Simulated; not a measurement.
**PbI2, response to strain**

Start from PbI₂ in the CdI2 type structure (space group P-3m1, No. 164; a = 4.5593 Å, c = 6.9727 Å). Axes: x lies along a and z along c of the hexagonal cell.

Strains are applied to the cell and any free atomic positions relax; under biaxial strain the out-of-plane vector relaxes too.

All numbers come from PBE-D3(BJ) (PAW; 420 eV plane waves; no spin-orbit coupling), earlier PAW set.

Notes on the quantities. pressure: mean of the normal stresses, compression positive.

```csv
change,pressure,band gap,shortest interatomic distance
base,0.00 GPa,2.19 eV,3.240 Å
"biaxial strain −4.79 %, plane normal [001], relaxed out of plane",0.99 GPa,2.29 eV,3.212 Å
"biaxial strain −4.70 %, plane normal [001], relaxed out of plane",0.97 GPa,2.29 eV,3.213 Å
"biaxial strain −4.40 %, plane normal [001], relaxed out of plane",0.90 GPa,2.28 eV,3.214 Å
"biaxial strain −0.34 %, plane normal [001], relaxed out of plane",0.06 GPa,2.19 eV,3.238 Å
"biaxial strain +1.09 %, plane normal [001], relaxed out of plane",[?],[?],[?]
isotropic strain −5.83 %,4.64 GPa,1.83 eV,3.143 Å
isotropic strain −0.68 %,0.30 GPa,2.15 eV,3.231 Å
isotropic strain +4.78 %,-1.19 GPa,2.24 eV,3.291 Å
tensor shear ε_xz = −1.19 %,0.03 GPa,2.18 eV,3.233 Å
```

What belongs in the blanks?


- biaxial strain +1.09 %, plane normal [001], relaxed out of plane, pressure: -0.18 GPa
- biaxial strain +1.09 %, plane normal [001], relaxed out of plane, band gap: 2.17 eV
- biaxial strain +1.09 %, plane normal [001], relaxed out of plane, shortest interatomic distance: 3.247 Å

Spin-orbit coupling, missing from the scalar runs, can matter with I and Pb. Stability against distortions was not tested.
